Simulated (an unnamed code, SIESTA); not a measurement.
# MnZn₃ (P1, 4 atoms in the cell) computed with different codes at matched settings

Self-consistent single point, at a second geometry (atoms moved at random). First geometry:

```
MnZn3
1.0
    2.72498     0.00000     0.00000
   -1.36249     2.35990     0.00000
    0.00000     0.00000     8.76211
Mn Zn
1 3
Direct
  0.66667   0.33333   0.00000
  0.66667   0.33333   0.50000
  0.33333   0.66667   0.24142
  0.33333   0.66667   0.75858
```
Moments meant for the start (each program seeds them in its own way; μB, in the order of the atoms Mn Zn Zn Zn): 4.0 0.0 0.0 0.0.

Second geometry:
```yaml
crystal:
  lattice:
    - [2.72498, 0.00000, 0.00000]
    - [-1.36249, 2.35990, 0.00000]
    - [0.00000, 0.00000, 8.76211]
  atoms:
    - { symbol: Mn, position: [0.67118, 0.33385, 0.99490], spin: 4.0 }
    - { symbol: Zn, position: [0.64500, 0.31879, 0.49456] }
    - { symbol: Zn, position: [0.34032, 0.65443, 0.24606] }
    - { symbol: Zn, position: [0.34349, 0.69292, 0.76448] }
```
(The spins are starting values, not results.)

Shared settings, as the unnamed code writes them: kpoints.mp_grid.grid = 11 11 3; scf.occupations.method = gaussian; scf.occupations.width = 0.1 eV. Potentials and cutoffs stand in the table.

| code | model | ΔF from the first geometry (meV/atom) | pressure (GPa) | largest force (eV/Å) | size of the net moment (μB/atom) | cutoff |
|---|---|---|---|---|---|---|
| unnamed code | PBEsol, PAW files made with PBE | 13.4 | -6.09 | 0.704 | 0.61 | default |
| SIESTA | GGA PBEsol, numerical atomic orbitals DZP, PseudoDojo PBEsol standard norm-conserving potentials (rewritten from UPF to PSML) | 19.1 | -18.02 | 1.393 | 0.62 | grid 400 Ry |

Size of the force on each atom (eV/Å): Sizes of forces hide their directions.

| code | Mn1 | Zn2 | Zn3 | Zn4 |
|---|---|---|---|---|
| unnamed code | 0.704 | 0.348 | 0.526 | 0.534 |
| SIESTA | 0.920 | 0.428 | 0.142 | 1.393 |

On the unnamed code's run: with one magnetic atom in the cell only a parallel order is possible.

The spread over the programs that give each value: ΔF from the first geometry within 5.7 meV/atom; pressure within 11.93 GPa; largest force within 0.689 eV/Å; size of the net moment within 0.01 μB/atom.

SIESTA uses small atom-centred bases, whose incompleteness enters pressures, forces and empty levels differently from a plane-wave cutoff. Most of the disagreement here isn't due to the moved atoms: at the first geometry SIESTA already gives -18.82 GPa and forces of 0.69 eV/Å on two Zn atoms, where the unnamed code gives -6.69 GPa and 0.05 eV/Å. SIESTA's pressure and forces at this basis shouldn't be taken as converged PBEsol values. The unnamed code's pressure is given at a fixed set of plane waves, as the other plane-wave codes print theirs; with its correction for the finite basis it is -5.95 GPa.

The starting cell comes from a database of computed structures (which also holds hypothetical and non-ambient phases and stackings), without a prior relaxation at this level. For this run, on top of that: atoms moved at random.

Keys are those of the unnamed code.
